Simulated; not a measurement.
A (5,0) gold nanotube has 10 atoms in a period of 4.547 Å, a mean diameter of 4.90 Å, and lies 249 meV/atom over the flat sheet relaxed at the same level.

The numbers are results of PBE (plane waves to 420 eV, PAW), not measurements. Mesh 1×1×14. No spin polarisation. It repeats along c; a and b span vacuum. A hypothetical model, rolled from the flat sheet. Its radius and length are relaxed, but it keeps the symmetry and 10-atom repeat of its start, so it need not be a minimum against all distortions. Values not marked SOC lack spin–orbit coupling.

**Question.** Which bending rigidity of the sheet does this imply in the thin-plate picture?

**Answer.** A plate bent to radius R stores D/(2R²) an area. The area an atom is π × 4.90 × 4.547/10 = 7.00 Å², so the stored energy is 0.249/7.00 = 0.0356 eV/Å². With R = 2.450 Å, D = 2R² × 0.0356 = 0.43 eV. At this curvature the harmonic plate is a rough guide.
